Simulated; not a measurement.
Results of revPBE (plane waves, PAW) for Te2Au (C2/m, No. 12).

Numerical settings: plane-wave cutoff 520 eV, scalar-relativistic PAW data made under PBE.

Computed at the level's own relaxed cell.

Q: Predict the volume per atom.

A: 
volume per atom: 27.77 Å³/atom

Spin–orbit coupling is not included; it can shift volumes and moduli of such heavy elements.

Computed values are for the static lattice.

Computing time: roughly 80 core-minutes.
